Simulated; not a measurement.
```
CdS
1.0
    0.00000     0.00000    -4.10234
   -2.14563     3.03438    -2.05117
    2.14563     3.03438    -2.05117
Cd S
1 1
Direct
  0.99583   0.00417   0.00417
  0.75417   0.74583   0.74583
```

No spin polarisation.

Calculations: PBE (plane waves to 420 eV, PAW, spin-orbit coupling left out), earlier PAW set. Γ-centred 10×10×10 mesh, Fermi–Dirac width 0.05 eV.

### Question
Predict the band gap and space group.

### Answer
* **Band gap**: 0.86 eV
* **Space group**: Imm2 (No. 44)

A biaxial case was relaxed in a doubled cell and then solved in the primitive one. The cells carry an imposed strain or load. Stability against distortions was not tested. The cell was made from CdS in the zinc blende structure (space group F-43m, No. 216) by this change: biaxial strain +2.39 %, plane normal [110], relaxed out of plane.

The program is a first-principles code.
